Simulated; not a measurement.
**CaF2: pressure series**

Consider CaF2 in the fluorite structure (space group Fm-3m, No. 225).

```cif
data_Ca4F8
_chemical_formula_sum 'Ca4 F8'
_space_group_name_H-M_alt 'Fm-3m'
_space_group_IT_number 225
_space_group_name_Hall '-F 4 2 3'
_cell_length_a 5.42046
_cell_length_b 5.42046
_cell_length_c 5.42046
_cell_angle_alpha 90.000
_cell_angle_beta 90.000
_cell_angle_gamma 90.000
loop_
_atom_site_label
_atom_site_type_symbol
_atom_site_symmetry_multiplicity
_atom_site_Wyckoff_symbol
_atom_site_fract_x
_atom_site_fract_y
_atom_site_fract_z
_atom_site_occupancy
Ca1 Ca 4 a 0.00000 0.00000 0.00000 1
F1 F 8 c 0.25000 0.25000 0.25000 1
```
(The calculation used a cell of 3 atoms; values per cell refer to that cell.)

Cell and atoms are relaxed at each pressure.

Method: DFT with PBEsol, PAW potentials and a 420 eV plane-wave cutoff, scalar-relativistic without spin-orbit coupling.

```json
[
 {"P (GPa)": "-1.99", "V (Å³/atom)": "13.599"},
 {"P (GPa)": "-0.99", "V (Å³/atom)": "13.429"},
 {"P (GPa)": "0.30", "V (Å³/atom)": "13.227"},
 {"P (GPa)": "0.70", "V (Å³/atom)": "13.168"},
 {"P (GPa)": "1.50", "V (Å³/atom)": "13.053"},
 {"P (GPa)": "2.99", "V (Å³/atom)": "12.852"},
 {"P (GPa)": "4.99", "V (Å³/atom)": "12.607"},
 {"P (GPa)": "7.49", "V (Å³/atom)": "12.333"},
 {"P (GPa)": "9.99", "V (Å³/atom)": "12.088"}
]
```

A third-order Birch–Murnaghan fit to these points gives V₀ = 13.27 Å³/atom, B₀ = 86 GPa and B₀′ = 4.5. At pressure 10 GPa the volume is 91.1 % of V₀.

Load acts through the strain it causes; cell and atoms are relaxed under it. No phonon test of stability was made. Competing high-pressure phases were not computed. The base started in Pca2_1 and relaxed to Fm-3m at this level.
